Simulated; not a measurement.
## Sb under a change: Sb → I

Start from Sb in the A7 type structure (space group R-3m, No. 166; a = 4.328 Å, c = 11.344 Å (hexagonal axes); layered).

Perturbation: full substitution Sb → I; the structure is relaxed again.

Level of theory: DFT with r2SCAN+rVV10, PAW potentials and a 500 eV plane-wave cutoff, no SOC. Settings: 14×14×14 k-points, 0.05 eV Fermi–Dirac smearing, for the changed cell.

| quantity | base | changed | shift |
|---|---|---|---|
| volume per atom | 30.67 Å³ | 38.06 Å³ | +7.39 Å³ |
| density | 6.59 g/cm³ | 5.54 g/cm³ | -1.056 g/cm³ |
| shortest interatomic distance | 2.920 Å | 3.422 Å | +0.5027 Å |
| band gap | zero | zero | – |

Spin-orbit coupling, missing from the scalar runs, can matter with Sb. No phonon test of stability was made. As relaxed here, I is a hypothetical phase, not in the database extracts checked. The final runs are not spin-polarised. I left the layered A7 structure on relaxing: it ended in a rhombohedral cell with one atom (still R-3m), where each atom has six equal neighbours at 3.422 Å. Real iodine at ambient pressure is a crystal of I₂ molecules, so these shifts don't describe it.
